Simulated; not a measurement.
Ir, point defects

Consider a 12-atom supercell of Ir in the fcc (Cu type) structure (space group Fm-3m, No. 225; a = 3.830 Å) at its relaxed geometry.

One neutral defect a cell, atoms relaxed at fixed cell.

Method: PBEsol (PAW, without spin-orbit coupling).

```tsv
case	largest displacement of a host atom from its site in the perfect cell	pressure
perfect supercell	–	0.0 GPa
Te on a Ir site (arrangement B)	0.07 Å	13.2 GPa
Li interstitial (started 1.92 Å from the nearest host atom), symmetric start	0.14 Å	21.5 GPa
Te on a Ir site (arrangement A)	0.07 Å	13.2 GPa
```

In so small a cell the defect repeats every few ångströms: this is an ordered compound, not a dilute defect. Defects with a symmetric start kept the site's symmetry and may sit on a saddle; the others started slightly shaken. All final runs are without spin polarisation.
